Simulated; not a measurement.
Start of a relaxation of beta Ga2O3 strained to zinc-blende BAs (strained as in a stack):

```xyz
20
Lattice="2.9452 0.0000 0.0000 0.0000 5.9514 0.0000 0.0000 -2.9858 12.1984" Properties=species:S:1:pos:R:3 pbc="T T T"
Ga     0.0000     4.4613     1.0966
Ga     1.4726    -0.0028     5.0026
Ga     1.4726     1.3965     1.9335
Ga     0.0000     3.0620     4.1657
O      0.0000     0.1617     1.9943
O      1.4726     4.2969     4.1049
O      0.0000     2.8401     2.1189
O      1.4726     1.6184     3.9803
O      0.0000     0.0467     6.0508
O      1.4726     4.4118     0.0484
Ga     1.4726     2.9684     7.1958
Ga     0.0000    -1.4956    11.1018
Ga     0.0000    -0.0964     8.0327
Ga     1.4726     1.5691    10.2648
O      1.4726    -1.3312     8.0935
O      0.0000     2.8040    10.2040
O      1.4726     1.3472     8.2181
O      0.0000     0.1256    10.0794
O      1.4726    -1.4462    12.1500
O      0.0000     2.9189     6.1475
```

The numbers are results of PBE (plane waves to 420 eV, PAW), not measurements. No spin–orbit coupling. Its k-point mesh 9×5×2, Fermi–Dirac width 0.01 eV.

Held fixed: cell quantities a, b, gamma; free forces relaxed under 0.02 eV/Å.

**Question.** What does it relax into, and how much energy is released?

**Answer.** The energy falls by 0.120 eV, and the end has space group C2/m, which the start had and the run cannot lower.

```xyz
20
Lattice="2.9452 0.0000 0.0000 0.0000 5.9514 -0.0042 0.0000 -2.9945 12.3113" Properties=species:S:1:pos:R:3 pbc="T T T"
Ga     0.0000     4.4603     1.1392
Ga     1.4726    -0.0061     5.0123
Ga     1.4726     1.4137     1.9354
Ga     0.0000     3.0405     4.2160
O      0.0000     0.1469     2.0333
O      1.4726     4.3073     4.1181
O      0.0000     2.8395     2.1360
O      1.4726     1.6147     4.0154
O      0.0000     0.0424     6.1163
O      1.4726     4.4118     0.0352
Ga     1.4726     2.9631     7.2948
Ga     0.0000    -1.5033    11.1680
Ga     0.0000    -0.0835     8.0911
Ga     1.4726     1.5432    10.3717
O      1.4726    -1.3504     8.1890
O      0.0000     2.8101    10.2738
O      1.4726     1.3423     8.2917
O      0.0000     0.1174    10.1711
O      1.4726    -1.4548    12.2719
O      0.0000     2.9145     6.1909
```
